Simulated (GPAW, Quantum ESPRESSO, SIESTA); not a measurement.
**Code comparison for Tl3VSe4 (I-43m, 8 atoms in the cell)**

Self-consistent single point.

```
Tl3VSe4
1.0
   -3.91937     3.91937     3.91937
    3.91937    -3.91937     3.91937
    3.91937     3.91937    -3.91937
V Tl Se
1 3 4
Direct
  0.00000   0.00000   0.00000
  0.50000   0.50000   0.00000
  0.00000   0.50000   0.50000
  0.50000   0.00000   0.50000
  0.66378   0.66378   0.66378
  0.33622   0.00000   0.00000
  0.00000   0.00000   0.33622
  0.00000   0.33622   0.00000
```

Shared settings, as Quantum ESPRESSO writes them: occupations = smearing; smearing = fd; degauss = 0.000734986 Ry; K_POINTS = automatic 3 3 3 0 0 0. Potentials and cutoffs stand in the table.

```csv
code,model,pressure (GPa),largest force (eV/Å),gap on the mesh (eV),cutoff
SIESTA,"LDA PW92+U, numerical atomic orbitals DZP, PseudoDojo LDA standard norm-conserving potentials (rewritten from UPF to PSML)",-2.02,0.347,1.931,grid 350 Ry
Quantum ESPRESSO,"LDA (PW92)+U, PseudoDojo standard norm-conserving (LDA) pseudopotentials",-3.13,0.161,1.912,90 Ry
GPAW,"LDA (Perdew-Wang 92)+U, GPAW PAW datasets LDA (gpaw-data 1.0.1)",-3.17,0.159,1.934,800 eV
```

Hubbard term: ortho-atomic; U V-3d 2 eV.

Gaps are read on the mesh.

In all three runs spin-orbit coupling and spin polarisation are off. The U value is a test value; vanadium is formally V(V) with an empty 3d shell here.

The spread over the programs that give each value: pressure within 1.15 GPa; largest force within 0.188 eV/Å; gap on the mesh within 0.022 eV.

SIESTA uses small atom-centred bases, whose incompleteness enters pressures, forces and empty levels differently from a plane-wave cutoff. The same U acts on different projectors in each program, which moves gaps, moments and pressures. In the pressure, SIESTA (by 1.13) lies more than 1 GPa from the median of the plane-wave programs. In the force vectors, SIESTA (by 0.507) lies more than 0.08 eV/Å from the median of the plane-wave programs: its forces on Se point the opposite way.

The starting cell comes from a database of computed structures (which also holds hypothetical and non-ambient phases and stackings), without a prior relaxation at this level.

Left out of this page: unnamed code (on a method kept out of this collection).
